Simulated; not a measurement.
The parent structure is SnSe₂ in the CdI2 type structure (space group P-3m1, No. 164; a = 3.8402 Å, c = 6.0066 Å; layered, stacked along the Cartesian z axis). Axes: x lies along a and z along c of the hexagonal cell.

The values are results of PBE-D3(BJ), PAW, 420 eV (no SOC), not measurements.

One thing is altered: uniaxial strain ε_xx = −1.00 %, all other strain components held at zero, atoms relaxed at fixed cell.

Predict the stress tensor and what it implies for the stiffness.

Stress of the strained cell less that of the base (GPa, compression positive):
```
   1.07    0.00    0.00
   0.00    0.28   -0.04
   0.00   -0.04    0.18
```

Then −Δσ_ii/ε with ε = -0.0100 gives relaxed-ion elastic constants: C11 ≈ 107 GPa and C12 ≈ 28 GPa.

Stability against distortions was not tested.
